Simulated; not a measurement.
Unnamed-code run on Be3Rh (P6_3/mmc, 8 atoms in the cell): self-consistent single point

Level of theory: LDA (PW92), PAW files made with PBE (plane waves; the unnamed code).

The input file:

Unnamed-code input:
```yaml
# Be3Rh
crystal:
  lattice:
    - [4.798781, 0.000000, 0.000000]
    - [-2.399391, 4.155866, 0.000000]
    - [0.000000, 0.000000, 3.735509]
  atoms:
    - { symbol: Be, position: [0.160155, 0.320310, 0.250000] }
    - { symbol: Be, position: [0.839845, 0.679690, 0.750000] }
    - { symbol: Be, position: [0.839845, 0.160155, 0.750000] }
    - { symbol: Be, position: [0.160155, 0.839845, 0.250000] }
    - { symbol: Be, position: [0.679690, 0.839845, 0.250000] }
    - { symbol: Be, position: [0.320310, 0.160155, 0.750000] }
    - { symbol: Rh, position: [0.333333, 0.666667, 0.750000] }
    - { symbol: Rh, position: [0.666667, 0.333333, 0.250000] }
kpoints:
  mp_grid:
    grid: [11, 11, 12]
hamiltonian:
  xc: lda
  pseudopotentials:
    paw: { folder: ./paw }
    kind: paw
scf:
  occupations:
    method: fermi_dirac
    width: 0.1 eV
output:
  forces: true
  eigenvalues: true
  stress: true
```

Log, with long lists cut:

```
WARN the atoms were moved onto the symmetric positions of the space group found under crystal.symmetry.tolerance 1.0e-5 (fractional …
WARN basis.ecutwfc = 420 eV, the default
WARN dft: RAYON_NUM_THREADS=1 ignored (pool sized by the plan → 1); use --threads N
Pseudopotentials: kind: paw
Pseudopotential: Be, paw, valence charge 2
Pseudopotential: Rh, paw, valence charge 17
Crystal: 8 atoms, lattice volume = 74.498 Å³
Basis set: ecut = 420 eV, 1465 PW (Γ)
Bands: 31, of which v1, the nominal top of the filled ones, is band 23 counted from 1 (22 counted from 0)
Symmetry: 24 space group operations
Space group: P63/mmc (ITA 194), of the structure as read, at distance tolerance 4.2e-5 Å
k-points: 112 of 1452
PAW frozen core: Be, regenerated for the run's functional, and the local potential with it
PAW frozen core: Rh, regenerated for the run's functional, and the local potential with it
Initial density: superposition of atomic densities (chi_scale 0.1, normalization cell, long waves kept (reshape's long-wave potential 0.00 eV rms))
Initial wavefunctions: pseudopotential atomic-orbital guess
Eigensolver: davidson
Functional: x = slater, c = lda
SCF iter   1: F=—  HF=-13096.130624 eV  |F-HF|=—  |Δ(HF+E_count)|=         —  Δρ=1.73e-1  dr2=3.66e1  ethr=3.10e-3  ⟨swp⟩=6.8  Hψ=16509  notcnv=0  defer=20
all-band conjugate gradients solve this SCF's bands
preconditioner: auto → Kerker (q_TF=auto, 2.518 Å⁻¹)
SCF iter   2: F=—  HF=-13091.357883 eV  |F-HF|=—  |Δ(HF+E_count)|=    4.77e0  Δρ=6.94e-2  dr2=6.36e0  ethr=3.10e-3  ⟨swp⟩=2.1  Hψ=7522  notcnv=0  defer=100
SCF iter   3: F=—  HF=-13090.354962 eV  |F-HF|=—  |Δ(HF+E_count)|=    1.00e0  Δρ=1.08e-2  dr2=1.10e-1  ethr=3.10e-3  ⟨swp⟩=2.2  Hψ=6365  notcnv=0  defer=118
SCF iter   4: F=—  HF=-13090.329708 eV  |F-HF|=—  |Δ(HF+E_count)|=   2.53e-2  Δρ=1.21e-3  dr2=9.78e-4  ethr=2.40e-4  ⟨swp⟩=2.9  Hψ=6350  notcnv=0  defer=122
SCF iter   5: F=—  HF=-13090.329464 eV  |F-HF|=—  |Δ(HF+E_count)|=   2.44e-4  Δρ=3.61e-4  dr2=1.94e-4  ethr=2.13e-6  ⟨swp⟩=2.6  Hψ=5605  notcnv=0  defer=122
SCF iter   6: F=—  HF=-13090.329398 eV  |F-HF|=—  |Δ(HF+E_count)|=   6.59e-5  Δρ=6.45e-5  dr2=8.52e-6  ethr=4.22e-7  ⟨swp⟩=2.1  Hψ=4845  notcnv=0  defer=122
SCF iter   7: F=—  HF=-13090.329396 eV  |F-HF|=—  |Δ(HF+E_count)|=   1.93e-6  Δρ=1.35e-5  dr2=1.47e-7  ethr=1.85e-8  ⟨swp⟩=2.1  Hψ=4805  notcnv=0  defer=121
SCF iter   8: F=-13090.329396 eV  HF=-13090.329396 eV  |F-HF|=7.55e-10  |Δ(HF+E_count)|=  2.16e-10  Δρ=1.55e-6  dr2=1.69e-9  ethr=2.17e-10  ⟨swp⟩=9.5  Hψ=14454  notcnv=0
SCF 1 converged in 8 iterations: F = -13090.329396 eV  dr2 = 1.69e-9
SCF converged after 8 iterations
Free energy (F): -13090.329396 eV
Harris-Foulkes:  -13090.329396 eV  (|F-HF|=7.55e-10)
Internal energy: -13090.252883 eV  (E = F + TS)
E sigma→0 (E₀):  -13090.291139 eV
Entropy (-TS):   -0.076513 eV (-9.564 meV/atom)
Fermi energy:    13.042419 eV
--- Per-component energies (eV) ---
  E_band       = -389.603481
  E_kinetic    = 1207.481851
  E_local      = -4773.008164  (includes V_loc(G=0)·N_el)
  E_nonlocal   = 633.569037
  E_hartree    = 1886.874596
  E_xc         = -525.264782
  E_vxc        = -633.926765  (∫ρ·V_xc dr)
  E_paw        = -7289.578539  (= ΣΔE_a)
  E_vpaw       = -597.466697  (= ΣTr[D̂ρ^β])
  E_aug_tail   = -0.000332  (compensation charges beyond the density's cutoff)
  E_ewald      = -4231.753236
  E_core_change = 1.426686  (= ΣΔE_core)
  E_smearing   = -0.076513  (= −TS)
  E_closure    = 0.000000  (closes the sum)
  Σ components = -13090.329396   (vs F -13090.329396, Δ=0.00e0)
--- Forces (eV/Å), atoms counted from 1 ---
  atom   1  Be    -0.00000001     0.08693190     0.00000000
  atom   2  Be     0.00000001    -0.08693190     0.00000000
  atom   3  Be    -0.07528524     0.04346595     0.00000000
  atom   4  Be     0.07528524    -0.04346595     0.00000000
  atom   5  Be    -0.07528523    -0.04346595     0.00000000
  atom   6  Be     0.07528523     0.04346595     0.00000000
  atom   7  Rh     0.00000000    -0.00000000     0.00000000
  atom   8  Rh    -0.00000000     0.00000000     0.00000000
  max |Σ_I F_I| component: 6.94e-18 eV/Å
--- Stress (GPa, compression-positive) ---
       -6.367915       0.000000       0.000000
        0.000000      -6.367915       0.000000
        0.000000       0.000000      -6.282230
  P = ⅓ Tr σ = -6.3394 GPa (-63.394 kbar)
  The stress holds the Pulay correction. Without it, at fixed plane waves, as pw.x and ABINIT print it: P = -6.3777 GPa
--- Band table (eV; the first three rows and the last of 112) ---
  k-point 0: bands = ["-65.4366", "-65.4308", "-33.4857", "-33.4857", "-33.4500", "-33.4500", "-33.3715", "-33.3396", "3.0503", "7.4575", "7.8181", "8.1328", "8.1328", "9.0243", "9.0243", "9.4665", "9.4665", "10.3201", "10.3409", "10.3409", [...]
  k-point 1: bands = ["-65.4365", "-65.4309", "-33.4851", "-33.4851", "-33.4506", "-33.4506", "-33.3717", "-33.3408", "3.1153", "7.4980", "7.9094", "8.1441", "8.1441", "8.9349", "8.9349", "9.4529", "9.4529", "9.9903", "10.4804", "10.4804", [...]
  k-point 2: bands = ["-65.4362", "-65.4311", "-33.4832", "-33.4832", "-33.4523", "-33.4523", "-33.3721", "-33.3444", "3.3085", "7.5406", "8.1723", "8.1723", "8.1826", "8.7457", "8.7457", "9.4003", "9.4279", "9.4279", "10.8146", "10.8146", [...]
  k-point 111: bands = ["-65.4334", "-65.4334", "-33.4715", "-33.4715", "-33.4669", "-33.4669", "-33.3616", "-33.3616", "6.3923", "6.3923", "6.8449", "6.8449", "8.1340", "8.1340", "8.9266", "8.9266", "9.4254", "9.4254", "10.6892", "10.6892", [...]
```

The run converged in 8 iterations.

The starting cell comes from a database of computed structures (which also holds hypothetical and non-ambient phases and stackings), without a prior relaxation at this level. Its lattice was rescaled by a random factor within 2.5 % of one. Spin polarisation is off. With a pressure of about -6 GPa the cell is away from its equilibrium volume at this level. The unnamed code's pressure includes its estimate of the finite-basis (Pulay) stress.
